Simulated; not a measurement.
Reference: BP (F-43m), PBE with spin-orbit coupling, rigid bands (plane waves, PAW); axes and stresses refer to this cell.

```yaml
crystal:
  lattice:
    - [0.00000, 2.26008, 2.26008]
    - [2.26008, 0.00000, 2.26008]
    - [2.26008, 2.26008, 0.00000]
  atoms:
    - { symbol: B, position: [0.00000, 0.00000, 0.00000] }
    - { symbol: P, position: [0.25000, 0.25000, 0.25000] }
```

* **band gap**: 1.21 eV
* **electron conductivity mass**: 0.33 mₑ
* **hole conductivity mass**: 0.43 mₑ

```
Change                                                        band gap  electron conductivity mass  hole conductivity mass
------------------------------------------------------------  --------  --------------------------  ----------------------
biaxial stress in (111) of -16 GPa (compression positive)      1.03 eV                           …                       …
hydrostatic pressure of 8 GPa (compression positive)           1.14 eV                     0.34 mₑ                 0.43 mₑ
uniaxial stress along [001] of -4 GPa (compression positive)   1.11 eV                           …                 0.38 mₑ
uniaxial stress along [111] of 12 GPa (compression positive)   0.94 eV                           …                 0.34 mₑ
```

**Question.** Some entries are withheld; supply them.

**Answer.** 
- biaxial stress in (111) of -16 GPa (compression positive), electron conductivity mass: 0.37 mₑ
- biaxial stress in (111) of -16 GPa (compression positive), hole conductivity mass: 0.35 mₑ
- uniaxial stress along [001] of -4 GPa (compression positive), electron conductivity mass: 0.33 mₑ
- uniaxial stress along [111] of 12 GPa (compression positive), electron conductivity mass: 0.35 mₑ

Masses are for dilute carriers at 300 K, harmonic means over directions unless an axis is named. Stresses and pressures are the targets of the relaxation.  The structure type is held under load, also where the real crystal would transform.
